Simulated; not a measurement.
The reference is MoSe$_{2}$ in the 2H-MoS2 type structure (space group P6_3/mmc, No. 194; a = 3.2277 Å, c = 12.3457 Å; layered, stacked along the Cartesian z axis). Axes: x lies along a and z along c of the hexagonal cell.

Now apply this change: compressive biaxial strain of 2.23 % in the plane normal to [001], as in epitaxy on a mismatched substrate; the out-of-plane cell vector and the atoms relax.

Levels (PAW, earlier PAW set): PBEsol-D3(BJ) (420 eV, no SOC); r2SCAN (500 eV, no spin-orbit coupling); HSE06 (420 eV, scalar-relativistic without spin-orbit coupling); PBEsol+SOC (420 eV, with spin-orbit coupling).

One geometry, relaxed with PBEsol-D3(BJ), under each level:

The valence-band top lists the three highest levels at Γ (Kramers pairs under SOC), from the VBM.

| level | band gap | lowest conduction level above the VBM at special points | valence-band top at Γ | hole mass |
|---|---|---|---|---|
| PBEsol-D3(BJ) | 0.60 eV | K 1.19 eV; H 1.67 eV; M 1.99 eV; L 2.09 eV | 0.00, -0.59, -1.14 eV | 1.6 mₑ out of plane, 0.87 mₑ in plane (at Γ) |
| r2SCAN | 0.76 eV | K 1.41 eV; H 1.77 eV; M 2.17 eV; L 2.20 eV | – | – |
| HSE06 | 1.09 eV | K 1.79 eV; H 2.19 eV; M 2.63 eV; Γ 3.57 eV | – | – |
| PBEsol+SOC | 0.59 eV | K 1.17 eV; H 1.64 eV; M 1.97 eV; L 2.07 eV | 0.00, -0.62, -1.07 eV | 1.5 mₑ out of plane, 0.87 mₑ in plane (at Γ) |

Single points use the geometry relaxed with PBEsol-D3(BJ). HSE06 gaps are upper bounds (no full band path). The spin-orbit shifts are approximate. Effective masses come from finite differences of ±0.01 Å⁻¹. No phonon test of stability was made.
